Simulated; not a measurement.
Take Mg2OsH6 (space group Fm-3m, No. 225; a = 6.680 Å; a cell from a computed database, its experimental status unchecked) as the base. Axes: x, y, z lie along the cube axes.

Method: PBE (plane waves to 420 eV, PAW, no SOC), earlier PAW set.

A first run, uniaxial strain ε_zz = +0.40 %, gives secant values C11 ≈ 150 GPa and C12 ≈ 41 GPa from its stress. A second run applies biaxial strain −2.58 %, plane normal [001], relaxed out of plane.

What does linear elasticity predict for −ε⊥/ε∥ in the second run, and what does the run give?

Linear elasticity: 2 C12/C11 = 0.55. The run gives 0.55; any difference comes from nonlinear terms at these strains and numerical noise.

Whether these cells are dynamically stable was not tested.

The program is a code for electronic structure.
